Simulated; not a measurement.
The starting structures come from a database of crystals and need not be the phases stable at ambient conditions.

 Where the default PAW files enter, the runs use the earlier of the program's two default sets.

Crystal: RbAlF4 (P4/mmm, not sure to be the ambient phase, 6 atoms a cell, 13.9 Å³ an atom); both levels run on this one cell.

Complex bands along the normal of (001) by the program (plane waves, PAW, no spin-orbit coupling). r2SCAN gives a gap of 8.09 eV and a slowest mid-gap decay of 0.570 1/Å.

What does PBE give on the same cell, and what does that do to the current through 2 nm?

Gap 7.23 eV, κ = 0.540 1/Å. The mid-gap transmission through 2 nm changes by exp(2 × 20 × (0.570 − 0.540)) = a factor of 3.3 against r2SCAN.

The program is a code for electronic structure.
